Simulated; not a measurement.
```
CELL_PARAMETERS angstrom
      3.13020     0.00000     0.00000
     -1.56510     2.71083     0.00000
      0.00000     0.00000    45.47961
ATOMIC_POSITIONS crystal
  Al 0.33333 0.66667 0.99937
  N  0.33333 0.66667 0.04146
  Al 0.66667 0.33333 0.05460
  N  0.66667 0.33333 0.09665
  Al 0.33333 0.66667 0.10980
  N  0.33333 0.66667 0.15185
  Al 0.66667 0.33333 0.16499
  N  0.66667 0.33333 0.20704
  Al 0.33333 0.66667 0.22019
  N  0.33333 0.66667 0.26224
  Al 0.66667 0.33333 0.27539
  N  0.66667 0.33333 0.31744
  Al 0.33333 0.66667 0.33058
  N  0.33333 0.66667 0.37263
  Al 0.66667 0.33333 0.38578
  N  0.66667 0.33333 0.42783
  Al 0.33333 0.66667 0.44097
  N  0.33333 0.66667 0.48302
  Al 0.66667 0.33333 0.49617
  N  0.66667 0.33333 0.53822
  Al 0.33333 0.66667 0.55137
  N  0.33333 0.66667 0.59342
  Al 0.66667 0.33333 0.60656
  N  0.66667 0.33333 0.64861
  Al 0.33333 0.66667 0.66176
  N  0.33333 0.66667 0.70381
  Al 0.66667 0.33333 0.71695
  N  0.66667 0.33333 0.75901
  Al 0.33333 0.66667 0.77215
  N  0.33333 0.66667 0.81421
  Al 0.66667 0.33333 0.82731
  N  0.66667 0.33333 0.86936
  Ga 0.33333 0.66667 0.88434
  N  0.33333 0.66667 0.92789
  Ga 0.66667 0.33333 0.94271
  N  0.66667 0.33333 0.98645
```

These are PBE (plane waves to 420 eV, PAW) values and carry that method's errors. No spin–orbit coupling; PBE gaps are too small against experiment. Its k-point mesh 9×9×1, Fermi–Dirac width 0.01 eV.

Problem. This cell holds two materials in layers. Name them, and give its gap.

Solution. A (0001) superlattice of 16 layers of AlN and 2 of GaN (both in the wurtzite type), in-plane lattice that of AlN; the cell holds Al16N18Ga2.
The strain of bulk GaN held on this lattice, in plane and along the normal is -2.73 %, then +1.25 % and the PBE gap of the superlattice over the mesh and listed points off it is 2.88 eV.
